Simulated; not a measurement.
A self-consistent single point of VRu (P4mm, 2 atoms in the cell) with the unnamed code.

Method of the run: LDA (PW92), default PAW files made with PBE (plane waves; the unnamed code).

The change in words: lattice scaled by 0.98; basis.ecutwfc: 420 eV → 295 eV. Reference geometry:
```
CELL_PARAMETERS angstrom
      3.01184     0.00000     0.00000
      0.00000     3.01184     0.00000
      0.00000     0.00000     3.01184
ATOMIC_POSITIONS crystal
  V  0.50000 0.50000 0.51660
  Ru 0.00000 0.00000 0.00000
```
Moments meant for the start (each program seeds them in its own way; μB, in the order of the atoms V Ru): 2.0 0.0.

Reference input (self-consistent single point, DFT, LDA (PW92), plane waves, default PAW files made with PBE): basis.ecutwfc = 420 eV; kpoints.mp_grid.grid = 9 9 9; hamiltonian.xc = lda; hamiltonian.pseudopotentials = {kind: paw} (the program's default PAW files); magnetization.spin_polarized = true; scf.occupations.method = gaussian; scf.occupations.width = 0.1 eV. This run's input differs from it in these lines:

Unnamed-code input:
```diff
@@ -3,5 +3,5 @@
   lattice:
-    - [3.011838, 0.000000, 0.000000]
-    - [0.000000, 3.011838, 0.000000]
-    - [0.000000, 0.000000, 3.011838]
+    - [2.951601, 0.000000, 0.000000]
+    - [0.000000, 2.951601, 0.000000]
+    - [0.000000, 0.000000, 2.951601]
   atoms:
@@ -10,3 +10,3 @@
 basis:
-  ecutwfc: 420.0
+  ecutwfc: 295.0
 kpoints:
```

The program printed (abridged):

```
SCF iter   1: F=—  HF=-8620.781529 eV  |F-HF|=—  |Δ(HF+E_count)|=         —  Δρ=1.37e-1 (↑1.37e-1 ↓9.67e-2)  dr2=4.92e0  dr2_m=2.13e0  M=0.199 μB ∫|m|=0.247 μB  β_m=0.30  ethr=3.10e-3  ⟨swp⟩=5.0  Hψ=12749  notcnv=0
Mixer restart at iter 1: flushing history
all-band conjugate gradients solve this SCF's bands
preconditioner: auto → none
   [... lines left out ...]
SCF iter  13: F=—  HF=-8618.677122 eV  |F-HF|=—  |Δ(HF+E_count)|=  3.31e-10  Δρ=2.49e-6 (↑2.49e-6 ↓1.34e-6)  dr2=4.30e-9  dr2_m=1.05e-10  M=-0.000 μB ∫|m|=0.000 μB  β_m=0.81  ethr=2.54e-11  ⟨swp⟩=2.2  Hψ=4731  notcnv=0  defer=65
SCF iter  14: F=-8618.677122 eV  HF=-8618.677122 eV  |F-HF|=8.37e-11  |Δ(HF+E_count)|=  2.86e-10  Δρ=3.36e-7 (↑2.49e-7 ↓3.36e-7)  dr2=9.54e-11  dr2_m=1.57e-12  M=-0.000 μB ∫|m|=0.000 μB  ethr=1.48e-11  ⟨swp⟩=2.7  Hψ=8176  notcnv=0
SCF 1 converged in 14 iterations: F = -8618.677122 eV  dr2 = 9.54e-11
Crystal: 2 atoms, lattice volume = 25.714 Å³
Starting moments: Σ|m| = 6 μB on 2 of 2 sites
SCF iter   1: F=—  HF=-8618.370233 eV  |F-HF|=—  |Δ(HF+E_count)|=         —  Δρ=2.33e-1 (↑2.33e-1 ↓1.57e-1)  dr2=1.24e1  dr2_m=7.30e0  M=1.527 μB ∫|m|=1.527 μB  β_m=0.30  ethr=3.10e-3  ⟨swp⟩=5.0  Hψ=11694  notcnv=0
preconditioner: auto → none
SCF iter   2: F=—  HF=-8617.920621 eV  |F-HF|=—  |Δ(HF+E_count)|=   4.50e-1  Δρ=1.75e-1 (↑1.75e-1 ↓1.11e-1)  dr2=1.56e0  dr2_m=4.60e0  M=1.089 μB ∫|m|=1.097 μB  β_m=0.30  ethr=3.10e-3  ⟨swp⟩=2.1  Hψ=6165  notcnv=0  defer=108
   [... lines left out ...]
spin-set hold released at iteration 7 (site moments contracting)
iter 20 did not close the SCF: its close was put off for a magnetic moment that had not settled (scf_convergence_deferred on its scf_iter line)
iter 21 did not close the SCF: its close was put off for a magnetic moment that had not settled (scf_convergence_deferred on its scf_iter line)
iter 22 did not close the SCF: its close was put off for a magnetic moment that had not settled (scf_convergence_deferred on its scf_iter line)
WARN: the starting moments were not kept: the SCF closed with an absolute magnetisation of 2.2e-5 μB, where they sum to 2 μB in size (1 site) …
Absolute magnetization: 0.0000 μB (∫|ρ↑−ρ↓|, with the PAW one-centre terms)
Free energy (F): -8618.677122 eV
Fermi energy:    21.639657 eV
   [... lines left out ...]
  atom   2  Ru    -0.00000000     0.00000000     0.02860844
--- Stress (GPa, compression-positive) ---
       -0.614783       0.000000       0.000000
        0.000000      -0.614783       0.000000
        0.000000       0.000000      -0.654736
  P = ⅓ Tr σ = -0.6281 GPa (-6.281 kbar)
  The stress holds the Pulay correction. Without it, at fixed plane waves, as pw.x and ABINIT print it: P = -26.3472 GPa
```

The run converged, with 37 iterations in all over 2 SCF loops. Against the reference run the free energy goes up by 201 meV/atom, the pressure goes from -15.94 to -0.63 GPa, the largest force goes from 0.035 to 0.029 eV/Å in size and reverses its direction (on V along z: from +0.035 to -0.029 eV/Å), and the size of the net moment goes from 0.10 to 0.00 μB/atom. The full log also holds: “iter 20 did not close the SCF: its close was put off for a magnetic moment that had not settled (scf_convergence_deferred on its scf_iter line)”.

The starting cell comes from a database of computed structures (which also holds hypothetical and non-ambient phases and stackings), without a prior relaxation at this level. Its lattice was rescaled by up to half a per cent. One atom was moved a little off its site on purpose. For this run, on top of that: lattice scaled by 0.98. The starting moments vanished: the run ended non-magnetic, which need not be the lowest state. The program warned that a starting moment was not kept. The unnamed code's pressure includes its estimate of the finite-basis (Pulay) stress. Without the estimate this run gives -26.35 GPa. The cutoff lies below the one recommended for these files. The reference cell is under tension, so shrinking it should by itself lower the energy: the rise in energy comes from the smaller basis, not from the compression. The two changes were made together, so the other differences can't be put down to either alone.
